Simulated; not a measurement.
Worked example: self-consistent single point of FeCo (Pm-3m, 2 atoms in the cell) in the unnamed code.

Method: PBE, PAW files (plane waves; the unnamed code).

The change in words: lattice scaled by 0.98. Reference geometry:
```xyz
2
Lattice="2.7822 0.0000 0.0000 0.0000 2.7822 0.0000 0.0000 0.0000 2.7822" Properties=species:S:1:pos:R:3 pbc="T T T"
Fe     0.0000     0.0000     0.0000
Co     1.3911     1.3911     1.3911
```
Moments meant for the start (each program seeds them in its own way; μB, in the order of the atoms Fe Co): 4.0 3.0.

Reference input (self-consistent single point, DFT, PBE, plane waves, PAW files): kpoints.mp_grid.grid = 8 8 8; hamiltonian.xc = pbe; hamiltonian.pseudopotentials = {kind: paw} (the program's default PAW files); magnetization.spin_polarized = true; scf.occupations.method = fermi_dirac; scf.occupations.width = 0.05 eV. This run's input differs from it in these lines:

```diff
@@ -2,5 +2,5 @@
   lattice:
-    - [2.782249, 0.000000, 0.000000]
-    - [0.000000, 2.782249, 0.000000]
-    - [0.000000, 0.000000, 2.782249]
+    - [2.726604, 0.000000, 0.000000]
+    - [0.000000, 2.726604, 0.000000]
+    - [0.000000, 0.000000, 2.726604]
   atoms:
```

Output, abridged:

```
SCF iter   1: F=—  HF=-9606.246026 eV  |F-HF|=—  |Δ(HF+E_count)|=         —  Δρ=1.80e-1 (↑1.80e-1 ↓7.77e-2)  dr2=2.48e0  dr2_m=2.72e0  M=4.510 μB ∫|m|=4.579 μB  β_m=0.30  ethr=3.10e-3  ⟨swp⟩=5.1  Hψ=6670  notcnv=0
Mixer restart at iter 1: flushing history
all-band conjugate gradients solve this SCF's bands
preconditioner: auto → none
   [... lines left out ...]
SCF iter  10: F=—  HF=-9606.522264 eV  |F-HF|=—  |Δ(HF+E_count)|=   3.54e-8  Δρ=2.36e-5 (↑1.46e-5 ↓2.36e-5)  dr2=4.16e-8  dr2_m=5.71e-8  M=4.332 μB ∫|m|=4.523 μB  β_m=0.98  ethr=2.02e-10  ⟨swp⟩=2.4  Hψ=2837  notcnv=0  defer=103
SCF iter  11: F=-9606.522264 eV  HF=-9606.522264 eV  |F-HF|=4.90e-8  |Δ(HF+E_count)|=   5.25e-9  Δρ=1.35e-5 (↑3.61e-6 ↓1.35e-5)  dr2=5.03e-8  dr2_m=4.92e-9  M=4.332 μB ∫|m|=4.523 μB  ethr=1.26e-10  ⟨swp⟩=6.8  Hψ=7328  notcnv=0
SCF 1 converged in 11 iterations: F = -9606.522264 eV  dr2 = 5.03e-8
Magnetization: 4.3316 μB (18.6658 up, 14.3342 down)
Absolute magnetization: 4.5247 μB (∫|ρ↑−ρ↓|, with the PAW one-centre terms)
Spin contamination: 0.0603 ħ² per cell (⟨S²⟩ above its minimum at these occupations)
Per-site moments (μB) at R_I (Å): [(2.6020539268646403, 0.9740396861498596), (1.787337277623075, 0.9740396861498596)]
Free energy (F): -9606.522264 eV
Internal energy: -9606.510831 eV  (E = F + TS)
E sigma→0 (E₀):  -9606.516548 eV
Entropy (-TS):   -0.011433 eV (-5.717 meV/atom)
Fermi energy:    21.198342 eV
--- Forces (eV/Å), atoms counted from 1 ---
  atom   1  Fe    -0.00000000    -0.00000000    -0.00000000
  atom   2  Co     0.00000000    -0.00000000    -0.00000000
--- Stress (GPa, compression-positive) ---
       32.743034       0.000000       0.000000
        0.000000      32.743034       0.000000
        0.000000       0.000000      32.743034
  P = ⅓ Tr σ = 32.7430 GPa (327.430 kbar)
  The stress holds the Pulay correction. Without it, at fixed plane waves, as pw.x and ABINIT print it: P = 32.4406 GPa
```

The run converged in 11 iterations. Against the reference run the free energy goes up by 93.8 meV/atom, the pressure goes from 15.69 to 32.74 GPa and the size of the net moment goes from 2.25 to 2.17 μB/atom.

The starting cell comes from a database of computed structures (which also holds hypothetical and non-ambient phases and stackings), without a prior relaxation at this level. Its lattice was rescaled by a random factor within 2.5 % of one. For this run, on top of that: lattice scaled by 0.98. The magnetic order is the one reached from the typed start; others were not searched systematically. With a pressure of about 33 GPa the cell is away from its equilibrium volume at this level. The unnamed code's pressure includes its estimate of the finite-basis (Pulay) stress.

Keys are those of the unnamed code.
